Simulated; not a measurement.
The starting structures come from a database of crystals and need not be the phases stable at ambient conditions.

 Where the default PAW files enter, the runs use the earlier of the program's two default sets.

The decay constant κ of evanescent states in the gap governs leakage through a thin film.

Given:

```xyz
16
Lattice="4.4105 0.0000 0.0000 0.0000 7.6233 0.0000 0.0000 0.0000 10.5088" Properties=species:S:1:pos:R:3 pbc="T T T"
Ba     3.3079     1.5050     9.5405
Ba     1.1026     6.1183     0.9683
Ba     1.1026     2.3067     4.2861
Ba     3.3079     5.3167     6.2227
H      3.3079     1.9967     6.2870
H      1.1026     5.6266     4.2218
H      1.1026     1.8150     1.0326
H      3.3079     5.8084     9.4762
Br     1.1026     0.2720     7.1139
Br     3.3079     7.3513     3.3949
Br     3.3079     3.5397     1.8595
Br     1.1026     4.0837     8.6492
O      3.3079     2.7446     5.6748
O      1.1026     4.8787     4.8339
O      1.1026     1.0670     0.4205
O      3.3079     6.5563    10.0883
```

Space group of this cell: Pnma. The cell is taken as given; by r2SCAN its mean pressure is -0.6 GPa.

Transport runs along the normal of the first two printed cell vectors.

The gap is the functional's own, uncorrected, and κ follows it; spin-orbit coupling is left out. Mid-gap values are interpolated between the computed energies.

Task: Estimate the band gap and the smallest decay constant κ at mid-gap that r2SCAN returns for this system.

Result: Gap 5.03 eV on a 8×4×4 mesh; κ = 0.366 1/Å, at the zone centre.
